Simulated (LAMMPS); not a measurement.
W (bcc) at 100 K and zero pressure, started from the crystal, with several potentials, in cells of their own sizes.

Potentials compared:
- EAM-type W_zhou.eam.alloy: classical MD, pair style eam/alloy, file W_zhou.eam.alloy (LAMMPS); Zhou et al, Acta Mater, 49, 4005 (2001)
- MEAM WL.meam: classical MD, pair style meam, file WL.meam (LAMMPS); Lee, Baskes, Kim, Cho. Phys. Rev. B, 64, 184102 (2001)
- MEAM library.meam-W: classical MD, pair style meam, file library.meam (library.meam-W) (LAMMPS); Baskes, Phys Rev B, 46, 2727-2742 (1992)
- SNAP W_2940_2017_2.snap: MD with a machine-learned potential, pair style snap, file W_2940_2017_2.snap (LAMMPS); Wood, M. A. and Thompson, A. P. "Quantum-Accurate Molecular Dynamics Potential for Tungsten" arXiv:1702.07042 [physics.comp-ph]

```tsv
potential	state	volume	first peak of g(r)	coordination number	mean phonon frequency	rough cost (ms per atom and simulated ps)
EAM-type W_zhou.eam.alloy	crystal; no diffusion seen in 30 ps	15.8685 ± 0.0001 Å³/atom	2.74 Å, height 16.6	14.0 (counted to 3.82 Å)	4.8 THz	3 to 10
MEAM WL.meam	crystal; no diffusion seen in 30 ps	15.8547 ± 0.0001 Å³/atom	2.74 Å, height 16.3	14.0 (counted to 3.82 Å)	4.6 THz	3 to 10
MEAM library.meam-W	crystal; no diffusion seen in 30 ps	15.8730 ± 0.0001 Å³/atom	2.74 Å, height 15.0	14.0 (counted to 3.86 Å)	4.2 THz	3 to 10
SNAP W_2940_2017_2.snap	crystal; no diffusion seen in 9.0 ps	16.1127 ± 0.0003 Å³/atom	2.75 Å, height 14.9	8.0 (counted to 2.98 Å)	-	300 to 1000
```

The coordination numbers differ only through the counting radius: 14 takes in the first two shells of bcc (8 + 6 atoms), 8 the first shell alone. The structure is the same in all four runs.

Costs are rough: whole-run CPU time with set-up and analysis, from shared machines, in bands a factor of about three wide.

Caution: the potential MEAM library.meam-W is a first-neighbour MEAM set with a 4 Å cutoff, used here without a parameter file and away from the static properties it was fitted to.

States go by the mean squared displacement: a species diffuses where it passes 1.5 Å², still rises and gives D over 1e-6 cm²/s; a crystal has left its structure where atoms lie 0.35 Å off their sites on average or a cubic box changes its shape by 3 %, or the axial ratios of another lie 8 % off the starting cell's, which the potential's own relaxation can also do.

The ± values are statistical; the model's systematic error is not in them.
